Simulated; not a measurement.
A structure of (Zr,Ti)SiO4 alloy cell TiZr3O16Si4 (zircon start) off equilibrium:

```yaml
crystal:
  lattice:
    - [0.00000, 0.00000, -6.01014]
    - [0.00000, 6.62495, 0.00000]
    - [6.62495, 0.00000, 0.00000]
  atoms:
    - { symbol: Ti, position: [0.00000, 0.00000, 0.00000] }
    - { symbol: Zr, position: [0.50000, 0.50000, 0.50000] }
    - { symbol: Zr, position: [0.74800, 0.50000, 0.00000] }
    - { symbol: Zr, position: [0.25200, 0.00000, 0.50000] }
    - { symbol: Si, position: [0.75560, 0.00000, 0.50000] }
    - { symbol: Si, position: [0.24440, 0.50000, 0.00000] }
    - { symbol: Si, position: [0.50000, 0.00000, 0.00000] }
    - { symbol: Si, position: [0.00000, 0.50000, 0.50000] }
    - { symbol: O, position: [0.17983, 0.31558, 0.50000] }
    - { symbol: O, position: [0.68601, 0.81940, 0.00000] }
    - { symbol: O, position: [0.93287, 0.00000, 0.68963] }
    - { symbol: O, position: [0.42667, 0.50000, 0.18362] }
    - { symbol: O, position: [0.68601, 0.18060, 0.00000] }
    - { symbol: O, position: [0.17983, 0.68442, 0.50000] }
    - { symbol: O, position: [0.93287, 0.00000, 0.31037] }
    - { symbol: O, position: [0.42667, 0.50000, 0.81638] }
    - { symbol: O, position: [0.57333, 0.18362, 0.50000] }
    - { symbol: O, position: [0.06713, 0.68963, 0.00000] }
    - { symbol: O, position: [0.31399, 0.00000, 0.18060] }
    - { symbol: O, position: [0.82017, 0.50000, 0.68442] }
    - { symbol: O, position: [0.57333, 0.81638, 0.50000] }
    - { symbol: O, position: [0.06713, 0.31037, 0.00000] }
    - { symbol: O, position: [0.82017, 0.50000, 0.31558] }
    - { symbol: O, position: [0.31399, 0.00000, 0.81940] }
```

Calculation: PBE (plane waves to 420 eV, PAW). No spin–orbit coupling; the runs are not spin-polarised. Its k-point mesh 4×4×4, Fermi–Dirac width 0.01 eV.

### Question
What forces act on the atoms (eV/Å, in the order given), and what is the pressure?

### Answer
```tsv
atom	Fx	Fy	Fz
Ti1	0.000	0.000	0.000
Zr2	0.000	0.000	0.000
Zr3	0.000	0.000	-0.073
Zr4	0.000	0.000	0.073
Si5	0.000	0.000	0.056
Si6	0.000	0.000	-0.056
Si7	0.000	0.000	0.000
Si8	0.000	0.000	0.000
O9	0.000	-0.112	-0.112
O10	0.000	-0.133	-0.063
O11	0.026	0.000	-0.051
O12	0.113	0.000	-0.126
O13	0.000	0.133	-0.063
O14	0.000	0.112	-0.112
O15	-0.026	0.000	-0.051
O16	-0.113	0.000	-0.126
O17	0.000	0.113	0.126
O18	0.000	0.026	0.051
O19	0.133	0.000	0.063
O20	0.112	0.000	0.112
O21	0.000	-0.113	0.126
O22	0.000	-0.026	0.051
O23	-0.112	0.000	0.112
O24	-0.133	0.000	0.063
```

Pressure: -1.45 GPa.
